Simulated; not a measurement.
A geometry from early in the relaxation of a constructed model of the (110) surface of bcc W, a layer of Cu in place of the third plane (bottom of the slab: a bare face, its two planes held).

```
CELL_PARAMETERS angstrom
      2.75768     0.00000     0.00000
     -0.91923     2.59996     0.00000
      0.00000     0.00000    27.00000
ATOMIC_POSITIONS crystal
  W  0.50000 0.50000 0.29818
  W  0.00000 0.00000 0.38158
  W  0.50000 0.50000 0.46497
  Cu 0.00000 0.00000 0.54170
  W  0.50000 0.50000 0.61842
  W  0.00000 0.00000 0.70182
```

Model: 6-atom slab, 10.9 Å thick at the start with caps and adatoms (thin: gaps and levels are the slab's own), 14x14x1 mesh, Fermi-Dirac 0.1 eV, dipole correction, one frame; symmetry of the start imposed; no spin, no spin-orbit, no U.

### Question
Which of the free atoms feel forces over three tenths of the largest in PBE run with an electronic-structure code, and what are they? Held atoms (counted from 1): 1, 2.

### Answer


| atom | Fx (eV/Å) | Fy | Fz |
|---|---|---|---|
| W5 | 0.00 | 0.00 | 1.05 |
| W6 | 0.00 | 0.00 | -0.83 |
| W3 | 0.00 | 0.00 | -0.46 |
